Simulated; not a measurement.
Cost and result by functional for the surface energy of the (320) surface of fcc La in its 1x1 cell, outermost plane spacing 0.73 Å in the ideal cut, in the program (plane waves, PAW). Single points on the PBE structure, on one kind of machine; costs are rough ratios of the slab run's core time (references not counted) to the cheapest single point. r2SCAN's cost holds its higher cutoff (500 against 420 eV). Differences are taken against r2SCAN for comparison alone: no measured value is at hand, so the table doesn't rank accuracy.

Slab: 15 atoms, 10.3 Å thick at the start (thin: gaps and levels are the slab's own); k 8x4x1, smearing 0.1 eV, dipole-corrected; all atoms relaxed; held to the part of the start's symmetry that mesh and held atoms allow; no spin, no spin-orbit, no U. These notes are the PBE run's.

```tsv
functional	relative cost	surface energy (J/m²)	less r2SCAN (J/m²)
PBEsol	1	0.95	0.08
RPBE	1	0.75	-0.12
LDA	1	0.99	0.13
r2SCAN	2	0.87	0.00
PBE (the relaxed run's value)	–	0.84	-0.03
```

The values span 0.25 J/m², while the single points' costs differ by a factor of roughly 2. Differences are of unrounded values.

The program is a code for electronic structure.
